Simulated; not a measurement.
A periodic model of 3C silicon carbide, Li on a C site: The frame is taken from a snapshot of dynamics held at 450 K (mean kinetic temperature of the stretch 487 K), run with the CHGNet potential and a short-range wall. The name is that of the starting crystal, which the dynamics can distort; the cell is held at a set size, which can lie a per cent or two off the relaxed lattice, and any defect was built in by hand and is neutral. The stretch lasted under a few ps.

```
CELL_PARAMETERS angstrom
      8.80009     0.00000     0.00000
      0.00000     8.80009     0.00000
      0.00000     0.00000     8.80009
ATOMIC_POSITIONS crystal
  Si 0.00286 0.99098 0.00559
  C  0.11953 0.10973 0.38809
  Si 0.98917 0.24243 0.26807
  C  0.12013 0.36709 0.12753
  Si 0.24959 0.01098 0.26018
  C  0.36640 0.12786 0.13208
  Si 0.24269 0.24823 0.01770
  C  0.37128 0.38779 0.38120
  Si 0.00100 0.99288 0.50163
  C  0.13470 0.12226 0.88231
  Si 0.00852 0.26442 0.74830
  C  0.11551 0.39747 0.62691
  Si 0.24955 0.99517 0.76007
  C  0.35382 0.14464 0.64258
  Si 0.23487 0.26409 0.49883
  C  0.37683 0.36746 0.87067
  Si 0.01427 0.49238 0.00022
  C  0.13605 0.63026 0.37852
  Si 0.00786 0.74382 0.25831
  C  0.12773 0.87056 0.13120
  Si 0.23530 0.49891 0.23698
  C  0.36939 0.62626 0.10122
  Si 0.24994 0.75597 0.98149
  C  0.38026 0.87182 0.37392
  Si 0.99636 0.51893 0.49484
  C  0.13766 0.62443 0.86934
  Si 0.99792 0.74745 0.74645
  C  0.13154 0.87404 0.63714
  Si 0.25999 0.50325 0.74864
  C  0.38149 0.63018 0.62989
  Si 0.24853 0.76018 0.51316
  C  0.37511 0.88198 0.86608
  Si 0.49607 0.00269 0.99224
  Li 0.58581 0.12684 0.36317
  Si 0.47449 0.27719 0.21974
  C  0.63546 0.37783 0.11237
  Si 0.76458 0.97237 0.22037
  C  0.88026 0.12681 0.12362
  Si 0.76042 0.24865 0.98552
  C  0.87490 0.37093 0.38533
  Si 0.46014 0.97697 0.54014
  C  0.62260 0.10892 0.86841
  Si 0.49824 0.25084 0.75409
  C  0.62328 0.37200 0.62305
  Si 0.74586 0.99326 0.73187
  C  0.89840 0.11660 0.63042
  Si 0.76480 0.25184 0.51908
  C  0.87822 0.38048 0.88070
  Si 0.50736 0.49438 0.99305
  C  0.63050 0.63182 0.36135
  Si 0.49581 0.74167 0.24455
  C  0.61750 0.86077 0.11730
  Si 0.75312 0.49617 0.25515
  C  0.89934 0.61736 0.12392
  Si 0.76190 0.74533 0.00006
  C  0.89062 0.86953 0.37673
  Si 0.49840 0.50933 0.50145
  C  0.62667 0.62182 0.87011
  Si 0.50293 0.75535 0.75467
  C  0.62658 0.86506 0.62584
  Si 0.75655 0.50374 0.75196
  C  0.86982 0.62838 0.62182
  Si 0.75034 0.75694 0.49527
  C  0.87002 0.87920 0.87812
```

Computed with PBE, scalar-relativistic without spin-orbit coupling (plane waves to 420 eV, PAW). Sampling: a 2×2×2 Γ-centred mesh; Fermi-Dirac width 0.02 eV; collinear spin, started from a total moment of 1 μB (at the end a net moment of 0.8 μB).

### Question
What static pressure (without the ions' kinetic part) does the frame have on this sampling and cutoff?

### Answer
1.91 GPa

### Question
Give the forces on the atoms.

### Answer

| atom | Fx | Fy | Fz |
|---|---|---|---|
| Si1 | 0.31 | 1.27 | -0.61 |
| C2 | 1.02 | 3.58 | -1.36 |
| Si3 | 0.97 | -0.34 | -1.76 |
| C4 | -0.90 | -0.31 | 1.59 |
| Si5 | 0.02 | -3.03 | -0.83 |
| C6 | 1.05 | -1.37 | -0.92 |
| Si7 | 0.97 | -0.36 | -3.61 |
| C8 | -0.81 | -0.80 | -1.69 |
| Si9 | 0.73 | -0.74 | 1.51 |
| C10 | -1.72 | 0.57 | 0.35 |
| Si11 | 0.03 | -2.04 | 1.27 |
| C12 | 1.12 | -1.10 | -0.87 |
| Si13 | -1.15 | 2.74 | -1.25 |
| C14 | 0.67 | -1.78 | -1.83 |
| Si15 | 0.84 | -0.65 | 1.11 |
| C16 | -0.69 | 1.18 | 1.98 |
| Si17 | -0.67 | 1.37 | -0.67 |
| C18 | -0.84 | -0.33 | 0.05 |
| Si19 | 0.80 | 0.39 | -1.64 |
| C20 | 0.61 | 0.69 | -0.60 |
| Si21 | 2.68 | 1.54 | 1.35 |
| C22 | 0.61 | -0.77 | 2.31 |
| Si23 | 0.07 | -0.05 | 2.70 |
| C24 | -1.14 | 0.79 | 0.05 |
| Si25 | 0.59 | -1.62 | 0.57 |
| C26 | -2.20 | -0.39 | -0.12 |
| Si27 | 0.19 | 0.30 | 1.34 |
| C28 | -1.89 | 0.25 | -1.01 |
| Si29 | -0.28 | -0.51 | 0.09 |
| C30 | -0.25 | 0.32 | -0.43 |
| Si31 | 1.57 | -1.80 | -1.41 |
| C32 | 1.25 | -1.02 | 1.65 |
| Si33 | 0.08 | -0.98 | 1.67 |
| Li34 | 0.06 | -1.36 | 0.78 |
| Si35 | 0.82 | 2.68 | 0.29 |
| C36 | -0.45 | -0.45 | 0.72 |
| Si37 | 0.85 | 1.19 | 1.57 |
| C38 | -0.60 | -0.56 | -0.37 |
| Si39 | -1.39 | -1.29 | 1.79 |
| C40 | 0.02 | 1.41 | -0.41 |
| Si41 | 1.01 | 0.62 | -0.03 |
| C42 | 1.02 | 2.63 | -0.51 |
| Si43 | 0.59 | -0.60 | -0.76 |
| C44 | 0.40 | 0.74 | 0.90 |
| Si45 | 1.77 | 0.95 | 2.72 |
| C46 | -2.64 | 1.42 | 0.54 |
| Si47 | -0.16 | -0.67 | -0.12 |
| C48 | 0.83 | -0.18 | -1.91 |
| Si49 | -1.21 | 0.94 | -0.53 |
| C50 | -0.44 | -1.03 | 1.88 |
| Si51 | -0.66 | 0.40 | -0.82 |
| C52 | 0.27 | 0.97 | -0.41 |
| Si53 | 0.79 | -0.07 | -1.57 |
| C54 | -2.47 | 0.49 | 0.91 |
| Si55 | -0.85 | -0.94 | -0.28 |
| C56 | -2.29 | -0.01 | -0.54 |
| Si57 | 1.15 | -0.45 | -0.34 |
| C58 | 0.63 | 0.71 | 0.71 |
| Si59 | 0.32 | -1.56 | -0.12 |
| C60 | -0.77 | 0.81 | -0.69 |
| Si61 | -1.16 | -0.52 | -0.58 |
| C62 | 0.13 | 0.63 | -0.08 |
| Si63 | -0.08 | -1.03 | -0.52 |
| C64 | 0.90 | -0.89 | -1.16 |
(forces in eV/Å)
